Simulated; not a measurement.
**MgSe, response to strain**

The reference is MgSe in the rock salt structure (space group Fm-3m, No. 225; a = 5.4496 Å). Axes: x, y, z lie along the cube axes.

Strains are applied to the cell and any free atomic positions relax.

The values are results of PBEsol, no spin-orbit coupling, not measurements.

Notes on the quantities. energy relative to the base: free energy F.

```csv
uniaxial strain ε_zz (%),energy relative to the base (meV/atom)
-3,8.1
-2.5,5.5
-2,3.5
-1.5,1.9
-1,0.8
-0.5,?
0,0.0
```

Q: Fit ΔE = Aε² + Bε³ (ε in %) to the rows shown and predict the withheld row.

A: Least squares on the printed values gives A = 0.797 and B = -0.034 meV/atom (largest residual 0.0 meV/atom); this predicts 0.2 meV/atom, and the run gives 0.2 meV/atom, in agreement.

Stability against distortions was not tested.
